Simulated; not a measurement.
# Al2Cu: tensor shear ε_xz = +3.27 %

Start from Al2Cu (space group I4/mcm, No. 140; a = 6.060 Å, c = 4.875 Å). Axes: x, y, z lie along a, b, c of the conventional cell.

Perturbation: a pure shear with ε_xz = ε_zx = 0.0327, atoms relaxed at fixed cell.

The values are results of PBE (plane waves to 420 eV, PAW, no spin-orbit coupling), not measurements. Γ-centred 12×12×12 mesh, Fermi–Dirac width 0.05 eV.

The volume per atom hardly moves (14.92 Å³ against 14.90 Å³) and the space group goes from I4/mcm (No. 140) to C2/c (No. 15). The shortest interatomic distance stays essentially unchanged (4.606 bohr against 4.609 bohr) and the energy rises by 6.1 meV/atom. The pressure (mean of the normal stresses, compression positive) goes from zero to 0.2 GPa and the band gap stays zero. The largest internal atomic displacement comes out as 0.035 Å and the stress (xx, yy, zz, yz, xz, xy; compression positive) is (0.3, 0.4, -0.1, 0.0, -2.0, 0.0) GPa (rough).

Without a gap, meshes like the base's 12×12×12 leave anisotropic stresses uncertain by several tenths of a GPa, and small strain energies with them. The cells carry an imposed strain or load. Whether these cells are dynamically stable was not tested. All final runs are without spin polarisation.

The program is a code for electronic structure.
